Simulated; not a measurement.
Structure of amorphous silicon oxynitride (Si45O18N48) (periodic cell): The frame is taken from the quench, at a set temperature of 300 K (mean kinetic temperature of the stretch 316 K), run with the CHGNet potential and a short-range wall. O and N atoms were pushed apart under 1.9 Å during the dynamics, to hinder bonds among them. The volume is set by the preparation, not predicted. It is a model cell: composition and starting density were chosen by hand, and all elements were melted together. The stretch lasted under a few ps.

```
CELL_PARAMETERS angstrom
     11.10891     0.00000     0.00000
      0.00000    11.10891     0.00000
      0.00000     0.00000    11.10891
ATOMIC_POSITIONS crystal
  Si 0.04301 0.08664 0.15207
  Si 0.58312 0.47160 0.57448
  Si 0.43171 0.90373 0.44442
  Si 0.31517 0.67251 0.11618
  Si 0.26010 0.00150 0.80713
  Si 0.52992 0.89131 0.18741
  Si 0.77234 0.45753 0.67228
  Si 0.29058 0.77124 0.64578
  Si 0.92230 0.84005 0.67487
  Si 0.60406 0.10693 0.32572
  Si 0.26139 0.92313 0.21345
  Si 0.08391 0.65192 0.52974
  Si 0.68192 0.29113 0.07774
  Si 0.78370 0.24650 0.60894
  Si 0.18732 0.25714 0.95404
  Si 0.73111 0.91548 0.01481
  Si 0.42417 0.67046 0.86030
  Si 0.98064 0.30796 0.28138
  Si 0.87634 0.69527 0.91477
  Si 0.11637 0.66797 0.24123
  Si 0.01295 0.35906 0.55151
  Si 0.23462 0.41315 0.18021
  Si 0.17546 0.26864 0.73017
  Si 0.79575 0.43650 0.95922
  Si 0.47546 0.38006 0.35220
  Si 0.50837 0.61451 0.21731
  Si 0.09295 0.84856 0.00834
  Si 0.20688 0.52385 0.75526
  Si 0.42981 0.90023 0.98830
  Si 0.30180 0.73651 0.39059
  Si 0.79095 0.09342 0.21980
  Si 0.39650 0.37773 0.62517
  Si 0.57362 0.47907 0.83312
  Si 0.17203 0.03205 0.39957
  Si 0.72435 0.98784 0.72440
  Si 0.42147 0.14093 0.50191
  Si 0.67594 0.70375 0.73491
  Si 0.84997 0.01725 0.47718
  Si 0.37842 0.46405 0.98023
  Si 0.91447 0.53944 0.34828
  Si 0.80394 0.14741 0.87188
  Si 0.01147 0.08900 0.60103
  Si 0.05486 0.05938 0.94428
  Si 0.72592 0.47929 0.24723
  Si 0.48363 0.91949 0.71405
  O  0.78380 0.77680 0.99959
  O  0.00400 0.96376 0.70078
  O  0.50711 0.39603 0.94121
  O  0.58617 0.74910 0.19801
  O  0.95288 0.12519 0.85599
  O  0.97839 0.62700 0.24471
  O  0.98911 0.76033 0.57471
  O  0.34736 0.37052 0.27043
  O  0.02184 0.73496 0.94138
  O  0.41668 0.23155 0.61871
  O  0.88575 0.55645 0.96246
  O  0.27686 0.12202 0.45795
  O  0.24113 0.91343 0.67871
  O  0.39583 0.76008 0.74888
  O  0.78897 0.96914 0.13743
  O  0.10125 0.35754 0.21482
  O  0.77359 0.60249 0.32916
  O  0.02657 0.29451 0.42139
  N  0.20232 0.56420 0.15443
  N  0.99934 0.96305 0.05831
  N  0.51420 0.97081 0.32228
  N  0.87442 0.14760 0.54069
  N  0.45508 0.44068 0.49248
  N  0.28618 0.90117 0.36279
  N  0.23381 0.16184 0.82437
  N  0.37305 0.75551 0.98435
  N  0.03775 0.00749 0.46653
  N  0.00386 0.52578 0.47502
  N  0.57268 0.48503 0.28849
  N  0.46577 0.00077 0.56482
  N  0.38000 0.92921 0.13145
  N  0.89658 0.36801 0.64623
  N  0.57727 0.64189 0.83980
  N  0.25361 0.39825 0.67171
  N  0.50095 0.45674 0.70603
  N  0.80196 0.26129 0.97708
  N  0.14994 0.03066 0.24258
  N  0.17235 0.79871 0.14452
  N  0.73765 0.15197 0.73241
  N  0.43250 0.55434 0.09115
  N  0.83951 0.73725 0.76785
  N  0.68251 0.35857 0.57979
  N  0.38346 0.76041 0.51548
  N  0.08635 0.48211 0.83273
  N  0.72817 0.44628 0.81671
  N  0.66558 0.18087 0.18642
  N  0.37887 0.68187 0.27094
  N  0.62137 0.85922 0.72010
  N  0.72258 0.43849 0.09397
  N  0.68288 0.59142 0.62249
  N  0.92522 0.17317 0.21433
  N  0.28738 0.34940 0.04160
  N  0.18981 0.65485 0.64425
  N  0.15916 0.68934 0.39330
  N  0.41239 0.97113 0.84261
  N  0.80565 0.92161 0.60343
  N  0.85860 0.40433 0.29799
  N  0.16628 0.95090 0.91649
  N  0.10763 0.17361 0.04281
  N  0.75918 0.00053 0.89058
  N  0.51053 0.21834 0.38903
  N  0.09076 0.22608 0.62080
  N  0.11792 0.34816 0.85052
  N  0.57805 0.91948 0.04513
  N  0.32660 0.54613 0.84675
  N  0.75103 0.05271 0.36625
```

All values below come from PBE, scalar-relativistic without spin-orbit coupling (plane waves to 420 eV, PAW). Sampling: the zone centre alone; Fermi-Dirac width 0.02 eV; no spin polarisation.

**Question.** What static pressure (without the ions' kinetic part) does the frame have on this sampling and cutoff?

**Answer.** 0.5 kbar

**Question.** Which atoms bear the largest forces, and how large is the r.m.s. force component?

**Answer.** N110 (4.69 eV/Å along [0.61, 0.33, 0.73]), Si11 (3.93 eV/Å along [-0.98, 0.07, -0.21]), Si15 (3.70 eV/Å along [0.50, 0.86, -0.08]), Si23 (3.25 eV/Å along [0.39, 0.82, 0.41]), N107 (3.17 eV/Å along [-0.63, -0.58, -0.52]), Si13 (3.01 eV/Å along [-0.43, -0.86, -0.27]), N90 (2.66 eV/Å along [-0.28, -0.03, 0.96]), Si38 (2.61 eV/Å along [-0.07, -0.99, -0.15]). The r.m.s. component is 1.01 eV/Å.
